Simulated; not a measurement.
Start of a relaxation of (Ti,Al)(N,C) alloy cell Al5Ti3C2N6 (rock salt start), prepared with a machine-learned potential:

```xyz
16
Lattice="-0.0121 4.2022 4.2022 4.1863 -0.0041 4.1942 4.1863 4.1942 -0.0041" Properties=species:S:1:pos:R:3 pbc="T T T"
Ti     0.0074    -0.0109     0.0168
Ti     2.1367     2.0843    -0.0148
Al     2.0571     0.0129     2.1121
Ti     4.1937     2.1119     2.0842
Al    -0.0060     2.1314     2.0648
Al     2.1262     4.1940     2.0948
Al     2.0871     2.1004     4.1996
Al     4.1803     4.1599     4.2264
N      2.0682     2.0946     2.1320
C      4.1871     4.2048     2.1056
N      4.1074     2.1553     4.2545
N      6.2545     4.2270     4.1896
N      2.1009     4.1717     4.1923
C      4.1928     6.2872     4.1881
N      4.1821     4.1417     6.2409
N      6.2872     6.2874     6.2668
```

Level of theory: r2SCAN (plane waves to 500 eV, PAW). Spin–orbit coupling is left out; the runs are not spin-polarised. Its k-point mesh 6×6×6, Fermi–Dirac width 0.05 eV.

Held fixed: nothing of the cell; free forces relaxed under 0.03 eV/Å.

Q: What does it relax into, and how much energy is released?

A: The energy falls by 0.152 eV, and the end has space group Cm, which the start had and the run cannot lower.

```xyz
16
Lattice="-0.0021 4.1589 4.1589 4.1582 -0.0095 4.1663 4.1582 4.1663 -0.0095" Properties=species:S:1:pos:R:3 pbc="T T T"
Ti    -0.0007    -0.0159     0.0518
Ti     2.1109     2.0875    -0.0004
Al     2.0852    -0.0092     2.0787
Ti     4.1575     2.1302     2.0625
Al    -0.0075     2.0833     2.0715
Al     2.0738     4.1626     2.0747
Al     2.0763     2.0781     4.1660
Al     4.1506     4.1499     4.1617
N      2.0542     2.0703     2.1022
C      4.1639     4.1700     2.0821
N      4.1101     2.1114     4.1993
N      6.2124     4.1806     4.1487
N      2.1088     4.1282     4.1486
C      4.1613     6.2383     4.1504
N      4.1615     4.1017     6.1896
N      6.2670     6.2270     6.2066
```
